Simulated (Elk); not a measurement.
## Converging the basis cutoff: HgTe (R3m, 2 atoms in the cell)

```
CELL_PARAMETERS angstrom
      0.00000     3.21385     3.21385
      3.21385     0.00000     3.21385
      3.21385     3.21385     0.00000
ATOMIC_POSITIONS crystal
  Hg 0.00449 0.00449 0.00449
  Te 0.25000 0.25000 0.25000
```

Level of theory: PBEsol, all-electron FP-LAPW, Elk's shipped species files, APW+lo basis with extra local orbitals (Elk).

Base settings: xctype = 22; rgkmax = 7.5; swidth = 0.000367493 Ha; ngridk = 3 3 3; gmaxvr = 14 1/bohr; nxlo = 2; lorbcnd = true; rmtscf = 0.9; lmaxi = 2; maxscl = 100.

The second cell is the first with its lattice scaled by 0.98.

The mesh stays at the base's, so the ladder's end is converged at best in this setting alone.

Only quantities that move along the ladder and can be compared are tabulated.

The starting cell has typed, rounded lattice constants, without a prior relaxation at this level. Its lattice was rescaled by up to half a per cent. One atom was moved a little off its site on purpose. Values depend on the basis (sphere radii, cutoffs, local orbitals), which need not be converged. The run gives no clean gap (levels at the Fermi energy touch, overlap or are partly filled at this smearing), which alone does not show that the compound is a metal. Without a gap this mesh is coarse (it stands for a supercell whose shortest vector is 14 Å).

Steps (rgkmax): 4.44; 4.74; 5.03; 5.3; 5.56; 5.81; 6.27; 6.71; 7.12; 7.5; 7.87; 8.22; 8.71; 9.19; 9.92; 10.61.

### Question
What is the coarsest rgkmax that holds the energy of the compressed cell less the first within 2 meV/atom?

### Answer
Not settled: the last two steps still differ by 1.6 meV/atom, over half the tolerance, so the ladder does not show it.

### Question
What is the coarsest rgkmax that holds the free energy within 5 meV/atom?

### Answer
Not settled: the last two steps still differ by 3.9 meV/atom, over half the tolerance, so the ladder does not show it.

| rgkmax | free energy less the last step's (meV/atom) | energy of the compressed cell less the first (meV/atom) |
|---|---|---|
| 4.44 | 7848.18 | -255.83 |
| 4.74 | 6154.68 | -176.06 |
| 5.03 | 4324.32 | 201.90 |
| 5.3 | 3348.03 | 7.35 |
| 5.56 | 2521.48 | 78.25 |
| 5.81 | 1955.96 | -113.01 |
| 6.27 | 1118.63 | 48.12 |
| 6.71 | 648.51 | 61.92 |
| 7.12 | 387.30 | 27.31 |
| 7.5 | 226.89 | 57.77 |
| 7.87 | 137.04 | 68.61 |
| 8.22 | 82.36 | 63.77 |
| 8.71 | 36.85 | 66.94 |
| 9.19 | 16.77 | 66.62 |
| 9.92 | 3.91 | 67.93 |
| 10.61 | 0.00 | 69.50 |

Two neighbours can agree and both be off: 8.71 and 9.19 differ by 0.32 meV/atom in the energy of the compressed cell less the first, yet both lie well over 2 meV/atom from the last step (9.19 by about 2.9 meV/atom).

Left out of this page: 1 run of the series failed or unconverged.
